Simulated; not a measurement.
The (331) surface of germanium, Cl on a one-bond Ge at depth 1.3 Å, H on the other 5 dangling bonds (bottom of the slab: built like the top, H on every dangling bond, free)

Method: PBE (plane waves to 420 eV, PAW).

Slab: 40 atoms, 11.2 Å thick at the start with caps and adatoms (thin: gaps and levels are the slab's own); k 4x4x1, smearing 0.025 eV, dipole-corrected; 4 atoms held, the rest relaxed; no symmetry held; no spin, no spin-orbit, no U. In PBE it is, or lies within 0.01 eV a 1x1 cell of, the lowest of the 3 structures of its composition computed so far; larger cells were not tried.

```yaml
gap_of_the_slab_on_its_k_mesh: 0.64 eV
highest_filled_level_below_the_top_vacuum_level: 4.78 eV
energy_released_by_relaxation: 0.14 eV
cost: roughly 30 core-minutes
```
